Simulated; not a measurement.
# PBE and r2SCAN on defects in hcp Ru

Formation energies from pure Ru and from bcc Ta; bcc W; beta tin; hcp Sc; hcp Ti; silicon; ⅛ S8, every term with the same functional: PBE relaxations, and r2SCAN in PBE's cell and at PBE's places, which aren't its own minimum, while each reference phase is relaxed with its own functional.

Columns by functional: PBE, PAW; the program with r2SCAN on PBE geometries, PAW. Neutral supercells at the host's relaxed lattice constants (Ru 48 sites, 4×4×4 shifted k-points), energies extrapolated to zero smearing, cell size and k-points not converged, no vibrational terms, no spin–orbit coupling. The fixed cell raises the energies of interstitial S in Ru (neighbours pushed by over 0.15 Å), by an amount not measured here. For hcp Ru the perfect cell wasn't shown at rest on the coarser mesh used for relaxing, though symmetry fixes its atoms; the effect on the energies wasn't measured. The defect cells aren't spin-polarised. The relaxations kept the symmetry of the starting sites, so a site may be a saddle.

```json
[
 {"defect": "Ti on the Ru site", "E_f, PBE (eV)": "-0.94", "E_f, r2SCAN (eV)": "-1.11"},
 {"defect": "Ta on the Ru site", "E_f, PBE (eV)": "-0.66", "E_f, r2SCAN (eV)": "-0.89"},
 {"defect": "Si on the Ru site", "E_f, PBE (eV)": "-0.39", "E_f, r2SCAN (eV)": "-0.36"},
 {"defect": "W on the Ru site", "E_f, PBE (eV)": "-0.24", "E_f, r2SCAN (eV)": "-0.29"},
 {"defect": "Sc on the Ru site", "E_f, PBE (eV)": "-0.09", "E_f, r2SCAN (eV)": "-0.35"},
 {"defect": "Sn on the Ru site", "E_f, PBE (eV)": "0.81", "E_f, r2SCAN (eV)": "0.47"},
 {"defect": "Ru vacancy", "E_f, PBE (eV)": "2.78", "E_f, r2SCAN (eV)": "withheld"},
 {"defect": "S interstitial (octahedral)", "E_f, PBE (eV)": "3.85", "E_f, r2SCAN (eV)": "3.21"}
]
```

Fit a straight line y = a + b·x to the 7 complete rows (x: E_f, PBE (eV); y: E_f, r2SCAN (eV)) and predict the withheld row, Ru vacancy.

Means x̄ = 0.334, ȳ = 0.097; Σ(x − x̄)² = 16.233, Σ(x − x̄)(y − ȳ) = 14.384; so b = 0.8861 and a = ȳ − b·x̄ = -0.1991, with R² = 0.99 and a root-mean-square residual of 0.10. At x = 2.78 the line gives ȳ + b(x − x̄) = 2.26.

The run for Ru vacancy gave 3.00, so the line lies 0.74 too low.

Over all 8 rows r2SCAN less PBE is -0.18 eV on average (median -0.20, from -0.64 to 0.22); the rows are of unlike kinds, so the high R² of such a line mostly reflects the spread of x.
